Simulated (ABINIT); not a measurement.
Worked example: self-consistent single point of a (111) slab of Li2O (cut from a parent of space group no. 225; 6 atoms in the cell) in ABINIT.

Level of theory: LDA (PW92), norm-conserving pseudopotentials (PseudoDojo nc-sr-04 LDA standard) (plane waves; ABINIT).

The change in words: vacuum of 3 angstrom (first run: 14 Å). Reference geometry:
```
CELL_PARAMETERS angstrom
      3.25050     0.00000     0.00000
      1.62525     2.81501     0.00000
      0.00000     0.00000    17.98101
ATOMIC_POSITIONS crystal
  Li 0.33333 0.33333 0.38930
  Li 0.00000 0.00000 0.46310
  Li 0.66667 0.66667 0.53690
  Li 0.33333 0.33333 0.61070
  O  0.66667 0.66667 0.42620
  O  0.00000 0.00000 0.57380
```

Reference input (self-consistent single point, DFT, LDA (PW92), plane waves, norm-conserving pseudopotentials (PseudoDojo nc-sr-04 LDA standard)): pseudos = [Li.upf, O.upf]; ecut = 1143 eV; occopt = 3; tsmear = 0.00073499 Ha; ngkpt = 4 4 1; nshiftk = 1; shiftk = 0 0 0; potentials = PseudoDojo nc-sr-04 LDA standard; nband = 17; kptopt = 1; nstep = 80; tolvrs = 1e-08. This run's input differs from it in these lines:

```diff
@@ -7,3 +7,3 @@
          1.6252497668    2.8150147490    0.0000000000
-         0.0000000000    0.0000000000   17.9810140000
+         0.0000000000    0.0000000000    6.9809960000
 natom 6
@@ -13,8 +13,8 @@
 xcart
-         1.6252496449    0.9383381793    7.0000087502
-         0.0000000000    0.0000000000    8.3269896024
-         3.2504992898    1.8766763586    9.6540243976
-         1.6252496449    0.9383381793   10.9810052498
-         3.2504992898    1.8766763586    7.6635081668
-         3.2504991680   -0.0000002110   10.3175058332
+         1.6252496449    0.9383381793    1.4999996295
+         0.0000000000    0.0000000000    2.8269822542
+         3.2504992898    1.8766763586    4.1540137458
+         1.6252496449    0.9383381793    5.4809963705
+         3.2504992898    1.8766763586    2.1635014133
+         0.0000000000    0.0000000000    4.8174945867
       Angstrom
```

Log, with long lists cut:

```
--- !BeginCycle
solver: {iscf: 7, nstep: 80, nline: 4, wfoptalg: 0, }
tolerances: {tolvrs: 1.00E-08, }
...

     iter   Etot(hartree)      deltaE(h)  residm     vres2
 ETOT  1  -61.278937776819    -6.128E+01 8.212E-02 3.460E+03
 ETOT  2  -61.102821415317     1.761E-01 1.448E-03 2.429E+03
 ETOT  3  -61.687213633632    -5.844E-01 1.609E-02 5.831E+02
 ETOT  4  -61.710213633167    -2.300E-02 1.903E-03 9.088E+01
 ETOT  5  -61.717030602278    -6.817E-03 2.092E-04 1.968E+01
   [... 3 lines left out ...]
 ETOT  9  -61.717582915721     8.972E-10 1.241E-03 7.603E-05
 ETOT 10  -61.717582918548    -2.827E-09 1.298E-05 3.592E-07
 ETOT 11  -61.717582918567    -1.846E-11 4.298E-05 3.870E-08
 ETOT 12  -61.717582918569    -2.018E-12 5.845E-07 5.462E-11
 At SCF step   12       vres2   =  5.46E-11 < tolvrs=  1.00E-08 =>converged.

 Cartesian components of stress tensor (hartree/bohr^3)
  sigma(1 1)=  3.11556679E-04  sigma(3 2)=  0.00000000E+00
  sigma(2 2)=  3.11556679E-04  sigma(3 1)=  0.00000000E+00
  sigma(3 3)=  1.01272520E-04  sigma(2 1)= -8.00539905E-14

 ----iterations are completed or convergence reached----

 reduced coordinates (array xred) for    6 atoms
       0.333333333329      0.333333333321      0.214868999997
      -0.000000000004     -0.000000000012      0.404954000002
       0.666666666662      0.666666666655      0.595045999998
       0.333333333329      0.333333333321      0.785131000003
       0.666666666662      0.666666666655      0.309912999993
      -0.000000000004     -0.000000000012      0.690087000007
 cartesian forces (eV/Angstrom) at end:
   [... lines left out ...]
 Fermi (or HOMO) energy (eV) =   0.70660   Average Vxc (eV)=  -8.79675
   [... lines left out ...]
total_energy        : -6.17175829185687E+01
total_energy_eV     : -1.67942083970855E+03
band_energy         : -1.53891376496888E+01
...

-Cartesian components of stress tensor (GPa)         [Pressure= -7.1041E+00 GPa]
- sigma(1 1)=  9.16631243E+00  sigma(3 2)=  0.00000000E+00
- sigma(2 2)=  9.16631243E+00  sigma(3 1)=  0.00000000E+00
- sigma(3 3)=  2.97953990E+00  sigma(2 1)= -2.35526932E-09

 Calculation completed.
```

The run converged in 12 iterations. Against the reference run the free energy goes up by 6.9 meV/atom, the largest force goes from 0.352 to 0.439 eV/Å and the gap on the mesh goes from 2.777 to 2.556 eV.

The starting cell has typed, rounded lattice constants, without a prior relaxation at this level. The slab is cut from that crystal, and its faces are unrelaxed. Its lattice was rescaled by up to half a per cent. Spin polarisation is off, though cut faces can carry moments; a gap of a slab can lie between surface states.
